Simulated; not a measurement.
Surface: Si(111) 1x1 surface, 6 top atoms, 3 bilayers, bottom bilayer H-capped and fixed, every top atom capped by H; cell 11.5 x 6.6 Å; two neighbouring H replaced by OH; about 7 Å thick over the host's atoms, 18 atoms held. Method: PBE-D3(BJ) (plane waves to 420 eV, PAW). k mesh 1 x 2 x 1. The slab states were run without spin polarisation. Slab thickness, cell and mesh are as stated and are not converged limits. Each barrier is the saddle point's height over the relaxed start (climbing-image NEB, finished by a saddle search where needed); no vibrational corrections are included. The program's default check of the saddle order raised no doubt, which doesn't prove first order. The ends were relaxed from one prepared geometry each.

Elementary step: BCl3 exchanges a ligand with a surface O-H group and HCl forms.

Start:

```
atom    x (Å)  y (Å)   z (Å)
------  -----  -----  ------
Si(1)   1.976  3.359   9.426
Si(16)  5.661  3.346   9.468
O(46)   5.046  3.427  11.121
H(47)   4.033  3.464  11.210
O(48)   2.396  3.484  11.081
H(49)   1.923  2.970  11.756
B(a0)   5.752  3.460  12.499
Cl(a1)  5.932  5.212  12.994
Cl(a2)  4.681  2.490  13.624
Cl(a3)  7.387  2.650  12.174
```

End:

```
atom    x (Å)  y (Å)   z (Å)
------  -----  -----  ------
Si(1)   1.960  3.350   9.508
Si(16)  5.730  3.355   9.459
O(46)   5.421  3.496  11.115
H(47)   1.967  1.919  12.276
O(48)   2.004  3.330  11.203
H(49)   2.603  3.962  11.640
B(a0)   5.793  3.307  12.385
Cl(a1)  4.713  3.874  13.662
Cl(a2)  1.996  0.875  13.086
Cl(a3)  7.312  2.523  12.823
```

### Question
Give the geometry at the top of the path.

### Answer
```
atom    x (Å)  y (Å)  z (Å)
------  -----  -----  -----
Si(1)    2.00   3.35   9.32
Si(16)   5.68   3.37   9.51
O(46)    5.02   3.62  11.01
H(47)    3.18   3.32  11.54
O(48)    2.23   3.45  11.16
H(49)    1.63   2.97  11.76
B(a0)    5.58   3.46  12.33
Cl(a1)   5.91   5.09  13.12
Cl(a2)   4.22   2.51  13.29
Cl(a3)   7.14   2.43  12.22
```
It lies 0.40 eV over the start.
